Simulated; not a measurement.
**PBE against r2SCAN: BaTiO3, biaxial strain −4.07 %, plane normal [110], relaxed out of plane**

Take BaTiO3 in the cubic perovskite structure (space group Pm-3m, No. 221; a = 4.019 Å) as the base. Axes: x, y, z lie along the cube axes.

(Cell as relaxed with PBE.)

Levels (PAW, earlier PAW set): PBE (420 eV, without spin-orbit coupling); r2SCAN (500 eV, no SOC).

Each level relaxes its own structure.

```csv
base,PBE,r2SCAN
volume per atom,12.99 Å³,12.75 Å³
lattice parameter a,4.019 Å,3.994 Å
band gap,1.79 eV,2.18 eV
```

The change: compressive biaxial strain of 4.07 % in the plane normal to [110], as in epitaxy on a mismatched substrate; the out-of-plane cell vector and the atoms relax.

```csv
quantity,PBE,r2SCAN
energy relative to the base (free energy F),+52 meV/atom,___
band gap,1.63 eV,___
"valence-band top at Γ (three highest levels, from the VBM)","0.00, -0.20, -0.40 eV",___
```

Q: What does r2SCAN give?

A: 
- energy relative to the base (free energy F), r2SCAN: +57 meV/atom
- band gap, r2SCAN: 2.00 eV
- valence-band top at Γ (three highest levels, from the VBM), r2SCAN: 0.00, -0.22, -0.43 eV

PBE's energy relative to the base lies 4.7 meV/atom below r2SCAN's; PBE's band gap lies 0.37 eV below r2SCAN's. Neither level is exact; r2SCAN is the comparison here, not a measurement.

Whether these cells are dynamically stable was not tested. All final runs are without spin polarisation. Many cubic perovskites are stable only at high temperature; tilts and polar distortions were not tested. This is not the structure that BaTiO3 has at room temperature and ambient pressure.
